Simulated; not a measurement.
## Response to strain in K

The reference is K in the bcc (W type) structure (space group Im-3m, No. 229; a = 5.288 Å; relaxed with 0.1 eV smearing).

Strains are applied to the cell and any free atomic positions relax.

The values are results of PBE (PAW; 420 eV plane waves; without spin-orbit coupling), not measurements.

Notes on the quantities. energy relative to the base: free energy F.

| isotropic strain (%) | energy relative to the base (meV/atom) |
|---|---|
| -2.5 | 4.9 |
| -1.5 | 1.7 |
| -1 | 0.8 |
| -0.5 | 0.2 |
| 0 | 0.0 |
| 0.5 | 0.2 |
| 1 | 0.7 |
| 2 | ? |
| 3 | 6.1 |

Q: Fit ΔE = Aε² + Bε³ (ε in %) to the rows shown and predict the withheld row.

A: Least squares on the printed values gives A = 0.736 and B = -0.019 meV/atom (largest residual 0.0 meV/atom); this predicts 2.8 meV/atom, and the run gives 2.8 meV/atom, in agreement.

Stability against distortions was not tested.
